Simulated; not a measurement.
Response to strain in ZnSiP2

The reference is ZnSiP2 in the chalcopyrite structure (space group I-42d, No. 122; a = 5.378 Å, c = 10.466 Å). Axes: x, y, z lie along a, b, c of the conventional cell.

Strains are applied to the cell and any free atomic positions relax; under biaxial strain the out-of-plane vector relaxes too; under stress the whole cell relaxes.

Computed with DFT with r2SCAN, PAW potentials and a 500 eV plane-wave cutoff, without spin-orbit coupling.

Notes on the quantities. energy relative to the base: free energy F.

| change | energy relative to the base | gap character | band gap | shortest interatomic distance | space group |
|---|---|---|---|---|---|
| base | 0 meV/atom | direct at Γ | 1.55 eV | 2.256 Å | I-42d (No. 122) |
| biaxial strain −3.56 %, plane normal [001], relaxed out of plane | +24 meV/atom | indirect, Γ → M–S (33 % along) | … | 2.236 Å | I-42d (No. 122) |
| isotropic strain +3.93 % | +67 meV/atom | direct at Γ | 1.81 eV | 2.332 Å | I-42d (No. 122) |
| uniaxial strain ε_xx = +5.37 % | +24 meV/atom | direct at Γ | … | 2.283 Å | I2_12_12_1 (No. 24) |
| uniaxial strain ε_zz = −2.25 % | +4.5 meV/atom | direct at Γ | … | 2.240 Å | I-42d (No. 122) |
| uniaxial strain ε_zz = −0.49 % | +0.2 meV/atom | direct at Γ | … | 2.253 Å | I-42d (No. 122) |
| uniaxial stress, 8 GPa compression along z | +54 meV/atom | indirect, Γ → k = (0.111, 0.111, -0.111) in the run's primitive reciprocal basis | 0.60 eV | 2.233 Å | I-42d (No. 122) |
| tensor shear ε_xy = +1.74 % | +5.4 meV/atom | direct at Γ | 1.44 eV | 2.247 Å | Fdd2 (No. 43) |

Question: Some entries are withheld; estimate them.

Answer: 
- biaxial strain −3.56 %, plane normal [001], relaxed out of plane, band gap: 1.42 eV
- uniaxial strain ε_xx = +5.37 %, band gap: 1.50 eV
- uniaxial strain ε_zz = −2.25 %, band gap: 1.33 eV
- uniaxial strain ε_zz = −0.49 %, band gap: 1.51 eV

Beyond what the load breaks, stability against distortions was not tested. Labels are those of the standard path for the cell's own space group.
